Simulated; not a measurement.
PtS2: energy against strain

PtS2 (1T layered, P-3m1, 16.029 Å³/atom at rest, c along z) under a strain ε along c (axis z), the other axes held. PBEsol-D3(BJ) in a plane-wave DFT program (PAW, default set), 420 eV, 19×19×13 Γ-centred mesh, Fermi-Dirac smearing 0.10 eV; ions are relaxed within the symmetry of each cell. At rest c is 4.38 Å, much shorter than in real PtS2: the layers have collapsed towards each other at this level, and the cell has no gap, where the real crystal is a semiconductor. The stiffness along c is that of this collapsed state, not of the van der Waals crystal.

Here s stands for strain and y for E less E0.

| strain (%) | E less E0 (meV/atom) |
|---|---|
| -3.00 | ? |
| -1.50 | 1.00 |
| -1.00 | 0.43 |
| -0.50 | 0.10 |
| 0.00 | 0.00 |
| 0.50 | 0.11 |
| 1.00 | 0.41 |
| 1.50 | 0.88 |

Task: Using a parabola, estimate the missing y at s = -3.00 from the other rows, showing the fit.

Result: Least squares gives y = 0.001 - 0.0279·s + 0.4176·s². Residuals (row less fit): 0.018, -0.017, -0.019, -0.001, 0.019, 0.019, -0.019; standard error 0.022 (degrees of freedom: 4). Twice the quadratic coefficient over the volume, 2 × 0.4176 meV × 10⁴ × 0.1602 / 16.029 Å³, is the elastic constant C33 = 83 ± 2.0 GPa. At the withheld row, y = 0.001 - 0.0279 × (-3.0) + 0.4176 × (-3.0)² = 3.843 meV/atom. The calculation gives 4.32 meV/atom, 0.477 meV/atom above the prediction (11.0 % of the range of y in the table). The row lies outside the fitted rows, so this is an extrapolation. From the scatter of the fitted rows alone, a prediction at this place has a standard error of 0.086 meV/atom, so the miss is 5.5 times that.

One order more, fitted to all 13 runs of the series, follows each within 0.01, so the miss is the next term of a smooth law. This level leaves no gap over 0.05 eV at strain -3.00, -1.50, -1.00, -0.50, 0.00, 0.50, 1.00, 1.50, where the mesh may be coarse. Rows are the converged runs of the series near zero and its far end; series whose fitted rows scatter by over a few per cent of the range, as at a crossing or softening among them, aren't shown in this form. Most that stay on the fit to the last digits aren't either.
